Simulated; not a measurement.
**SnSe2: strain along the normal**

SnSe2 (1T layered, P-3m1, 25.570 Å³/atom at rest, c along z) under an equal strain ε in the (0001) plane with the normal axis free, as in a coherent film. PBE-D3(BJ) in a plane-wave DFT program (PAW, default set), 420 eV, 10×10×6 Γ-centred mesh, Fermi-Dirac smearing 0.05 eV; ions are relaxed within the symmetry of each cell.

Here s stands for strain and y for normal strain.

| strain (%) | normal strain (%) |
|---|---|
| -3.00 | ? |
| -1.50 | 1.61 |
| -1.00 | 1.10 |
| -0.50 | 0.57 |
| 0.00 | 0.00 |
| 0.50 | -0.57 |
| 1.00 | -1.18 |
| 1.50 | -1.89 |

Question: Using a straight line, estimate the missing y at s = -3.00 from the other rows, showing the fit.

Answer: Means: s 0, y -0.051. About the means, the sum of products is -8.1000 and the sum of squares of s is 7.0000; the slope is their ratio. Least squares gives y = -0.051 - 1.1571·s. Residuals (row less fit): -0.075, -0.006, 0.042, 0.051, 0.060, 0.028, -0.103; standard error 0.071 (degrees of freedom: 5). The slope, -1.16 ± 0.03, is the elastic response of the normal axis, −2C13/C33. At the withheld row, y = -0.051 - 1.1571 × (-3.0) = 3.420%. The calculation gives 2.99%, 0.430% below the prediction (8.8 % of the range of y in the table). The row lies outside the fitted rows, so this is an extrapolation. From the scatter of the fitted rows alone, a prediction at this place has a standard error of 0.110%, so the miss is 3.9 times that.

One order more, fitted to all 13 runs of the series, follows each within 0.07, so the miss is the next term of a smooth law. Rows are the converged runs of the series near zero and its far end; series whose fitted rows scatter by over a few per cent of the range, as at a crossing or softening among them, aren't shown in this form. Most that stay on the fit to the last digits aren't either.
